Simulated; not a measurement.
## A self-consistent single point of ZrO2 (Pca2_1, 12 atoms in the cell) with the unnamed code

Method of the run: PBEsol, PAW files made with PBE (plane waves; the unnamed code).

The input file:

Unnamed-code input:
```yaml
crystal:
  lattice:
    - [5.202036, 0.000000, 0.000000]
    - [0.000000, 4.996520, 0.000000]
    - [0.000000, 0.000000, 5.022553]
  atoms:
    - { symbol: Zr, position: [0.030270, 0.733540, 0.749060] }
    - { symbol: Zr, position: [0.969730, 0.266460, 0.249060] }
    - { symbol: Zr, position: [0.469730, 0.733540, 0.249060] }
    - { symbol: Zr, position: [0.530270, 0.266460, 0.749060] }
    - { symbol: O, position: [0.229880, 0.463300, 0.500840] }
    - { symbol: O, position: [0.770120, 0.536700, 0.000840] }
    - { symbol: O, position: [0.270120, 0.463300, 0.000840] }
    - { symbol: O, position: [0.729880, 0.536700, 0.500840] }
    - { symbol: O, position: [0.365030, 0.932640, 0.606110] }
    - { symbol: O, position: [0.634970, 0.067360, 0.106110] }
    - { symbol: O, position: [0.134970, 0.932640, 0.106110] }
    - { symbol: O, position: [0.865030, 0.067360, 0.606110] }
kpoints:
  mp_grid: { grid: [5, 6, 5] }
hamiltonian:
  xc: pbesol
  pseudopotentials: { paw: { folder: ./paw }, kind: paw }
scf:
  occupations: { method: gaussian, width: 0.05 }
output:
  forces: true
  eigenvalues: true
  stress: true
```

Output (repeated stretches shortened):

```
WARN basis.ecutwfc = 420 eV, the default
WARN dft: RAYON_NUM_THREADS=1 ignored (pool sized by the plan → 1); use --threads N
Pseudopotentials: kind: paw
Pseudopotential: Zr, paw, valence charge 12
Pseudopotential: O, paw, valence charge 6
Crystal: 12 atoms, lattice volume = 130.547 Å³
Basis set: ecut = 420 eV, 2557 PW (Γ), exchange–correlation on 72×72×72 points (8 copies of the dense FFT grid, shifted against one another)
Bands: 60, of which v1, the nominal top of the filled ones, is band 48 counted from 1 (47 counted from 0)
Symmetry: 4 space group operations
Space group: Pca21 (ITA 29), of the structure as read, at distance tolerance 5.1e-5 Å
k-points: 36 of 150 (time reversal used)
PAW frozen core: Zr, regenerated for the run's functional, and the local potential with it
PAW frozen core: O, regenerated for the run's functional, and the local potential with it
Initial density: superposition of atomic densities (chi_scale 0.1, normalization cell, long waves kept (reshape's long-wave potential 0.01 eV rms))
Initial wavefunctions: pseudopotential atomic-orbital guess
Eigensolver: davidson
Functional: x = pbesol(κ = 0.804, μ = 0.12345679012345678), c = pbesol(β = 0.046)
SCF iter   1: F=—  HF=-21023.256489 eV  |F-HF|=—  |Δ(HF+E_count)|=         —  Δρ=5.54e-2  dr2=3.44e0  ethr=3.10e-3  ⟨swp⟩=5.6  Hψ=8243  notcnv=0
all-band conjugate gradients solve this SCF's bands
preconditioner: auto → Resta (q_TF=auto, 2.592 Å⁻¹)
SCF iter   2: F=—  HF=-21022.983832 eV  |F-HF|=—  |Δ(HF+E_count)|=   2.73e-1  Δρ=3.25e-2  dr2=1.05e0  ethr=3.10e-3  ⟨swp⟩=3.0  Hψ=3841  notcnv=0  defer=192
SCF iter   3: F=—  HF=-21022.937304 eV  |F-HF|=—  |Δ(HF+E_count)|=   4.65e-2  Δρ=1.42e-2  dr2=2.75e-1  ethr=1.09e-3  ⟨swp⟩=2.2  Hψ=3124  notcnv=0  defer=192
SCF iter   4: F=—  HF=-21022.888056 eV  |F-HF|=—  |Δ(HF+E_count)|=   4.92e-2  Δρ=3.08e-3  dr2=8.42e-3  ethr=2.86e-4  ⟨swp⟩=2.0  Hψ=3472  notcnv=0  defer=194
SCF iter   5: F=—  HF=-21022.893289 eV  |F-HF|=—  |Δ(HF+E_count)|=   5.23e-3  Δρ=6.85e-4  dr2=5.38e-4  ethr=8.77e-6  ⟨swp⟩=2.9  Hψ=4052  notcnv=0  defer=194
SCF iter   6: F=—  HF=-21022.893450 eV  |F-HF|=—  |Δ(HF+E_count)|=   1.61e-4  Δρ=5.62e-4  dr2=3.39e-4  ethr=5.60e-7  ⟨swp⟩=2.0  Hψ=3118  notcnv=0  defer=194
SCF iter   7: F=—  HF=-21022.893411 eV  |F-HF|=—  |Δ(HF+E_count)|=   3.90e-5  Δρ=8.45e-5  dr2=7.86e-6  ethr=3.53e-7  ⟨swp⟩=2.0  Hψ=2840  notcnv=0  defer=194
SCF iter   8: F=—  HF=-21022.893347 eV  |F-HF|=—  |Δ(HF+E_count)|=   6.43e-5  Δρ=1.86e-5  dr2=3.90e-7  ethr=8.19e-9  ⟨swp⟩=2.0  Hψ=2947  notcnv=0  defer=194
SCF iter   9: F=-21022.893347 eV  HF=-21022.893347 eV  |F-HF|=4.22e-9  |Δ(HF+E_count)|=   2.88e-7  Δρ=2.59e-6  dr2=8.06e-9  ethr=1.04e-10  ⟨swp⟩=12.6  Hψ=9999  notcnv=0
SCF 1 converged in 9 iterations: F = -21022.893347 eV  dr2 = 8.06e-9
SCF converged after 9 iterations
Free energy (F): -21022.893347 eV
Harris-Foulkes:  -21022.893347 eV  (|F-HF|=4.22e-9)
Internal energy: -21022.893347 eV  (E = F + TS)
E sigma→0 (E₀):  -21022.893347 eV
Fermi energy:    13.613961 eV
--- Per-component energies (eV) ---
  E_band       = -255.422830
  E_kinetic    = 2630.841492
  E_local      = -4500.521000  (includes V_loc(G=0)·N_el)
  E_nonlocal   = 716.551723
  E_hartree    = 1547.030530
  E_xc         = -1190.920767
  E_vxc        = -1469.455298  (∫ρ·V_xc dr)
  E_paw        = -12894.061852  (= ΣΔE_a)
  E_vpaw       = -726.907195  (= ΣTr[D̂ρ^β])
  E_aug_tail   = 0.006130  (compensation charges beyond the density's cutoff)
  E_ewald      = -7332.764791
  E_core_change = 0.945187  (= ΣΔE_core)
  E_smearing   = -0.000000  (= −TS)
  E_closure    = -0.000000  (closes the sum)
  Σ components = -21022.893347   (vs F -21022.893347, Δ=0.00e0)
--- Forces (eV/Å), atoms counted from 1 ---
  atom   1  Zr    -0.02180042    -0.14434085    -0.08865748
  atom   2  Zr     0.02180042     0.14434085    -0.08865748
  atom   3  Zr     0.02180042    -0.14434085    -0.08865748
  atom   4  Zr    -0.02180042     0.14434085    -0.08865748
  atom   5  O      0.09522553    -0.07282323     0.07153855
  atom   6  O     -0.09522553     0.07282323     0.07153855
  atom   7  O     -0.09522553    -0.07282323     0.07153855
  atom   8  O      0.09522553     0.07282323     0.07153855
  atom   9  O     -0.00289886    -0.09776993     0.01712022
  atom  10  O      0.00289886     0.09776993     0.01712022
  atom  11  O      0.00289886    -0.09776993     0.01712022
  atom  12  O     -0.00289886     0.09776993     0.01712022
  max |Σ_I F_I| component: 5.20e-6 eV/Å
--- Stress (GPa, compression-positive) ---
        8.380551      -0.000000      -0.000000
       -0.000000       9.108662       0.000000
       -0.000000       0.000000       8.070650
  P = ⅓ Tr σ = 8.5200 GPa (85.200 kbar)
  The stress holds the Pulay correction. Without it, at fixed plane waves, as pw.x and ABINIT print it: P = 8.0725 GPa
--- Band table (eV; the first three rows and the last of 36) ---
  k-point 0: bands = ["-35.6120", "-35.5355", "-35.5334", "-35.5293", "-14.4305", "-14.4239", "-14.3960", "-13.9100", "-13.8109", "-13.7839", "-13.7797", "-13.7335", "-13.7093", "-13.5686", "-13.5358", "-13.5214", "-6.1821", "-4.9893", "-4.8412", [...]
  k-point 1: bands = ["-35.6042", "-35.5372", "-35.5353", "-35.5336", "-14.3775", "-14.3596", "-14.3582", "-13.9654", "-13.8389", "-13.7990", "-13.7982", "-13.7338", "-13.6809", "-13.6007", "-13.5884", "-13.5545", "-5.9807", "-4.9624", "-4.8426", [...]
  k-point 2: bands = ["-35.5835", "-35.5580", "-35.5347", "-35.5340", "-14.2535", "-14.2428", "-14.2047", "-14.1070", "-13.9681", "-13.8713", "-13.7739", "-13.7735", "-13.6658", "-13.6432", "-13.6347", "-13.5985", "-5.4702", "-4.9099", "-4.9039", [...]
  k-point 35: bands = ["-35.5601", "-35.5543", "-35.5486", "-35.5466", "-14.4004", "-14.3870", "-14.3532", "-14.3366", "-13.7291", "-13.6993", "-13.6777", "-13.6640", "-13.6297", "-13.6191", "-13.5986", "-13.5864", "-5.3029", "-5.2161", "-5.1365", [...]
```

The run converged in 9 iterations.

The starting cell comes from a database of computed structures (which also holds hypothetical and non-ambient phases and stackings), without a prior relaxation at this level. Its lattice was rescaled by a random factor within 2.5 % of one. With a pressure of about 9 GPa the cell is away from its equilibrium volume at this level. The unnamed code's pressure includes its estimate of the finite-basis (Pulay) stress.
